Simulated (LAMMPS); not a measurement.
Simulation of SiC (zinc blende), solid and liquid side by side in a cell of 864 atoms at 5 GPa.

All values are model results, not measurements: classical MD, pair style vashishta, file SiC.vashishta, run in LAMMPS.

Starting crystal:

```cif
data_C4Si4
_chemical_formula_sum 'Si4 C4'
_space_group_name_H-M_alt 'F-43m'
_space_group_IT_number 216
_space_group_name_Hall 'F -4 2 3'
_cell_length_a 4.36000
_cell_length_b 4.36000
_cell_length_c 4.36000
_cell_angle_alpha 90.000
_cell_angle_beta 90.000
_cell_angle_gamma 90.000
loop_
_atom_site_label
_atom_site_type_symbol
_atom_site_symmetry_multiplicity
_atom_site_Wyckoff_symbol
_atom_site_fract_x
_atom_site_fract_y
_atom_site_fract_z
_atom_site_occupancy
Si1 Si 4 a 0.00000 0.00000 0.00000 1
C1 C 4 d 0.75000 0.75000 0.75000 1
```

Task: Estimate the volume of the liquid there, the volume of the solid at the melting point, the Clausius-Clapeyron slope, the limit of superheating of the perfect crystal for this model.

Result: volume of the liquid there: 12.68 Å³/atom; volume of the solid at the melting point: 11.21 Å³/atom; Clausius-Clapeyron slope: 50 K/GPa; limit of superheating of the perfect crystal: 3700 K.

Caution: at ambient pressure real SiC sublimes or decomposes before or as it melts, so this liquid is the model's. Caution: the error of the potential's melting point is set to 1 % at least, a picked allowance for cell size and run length.
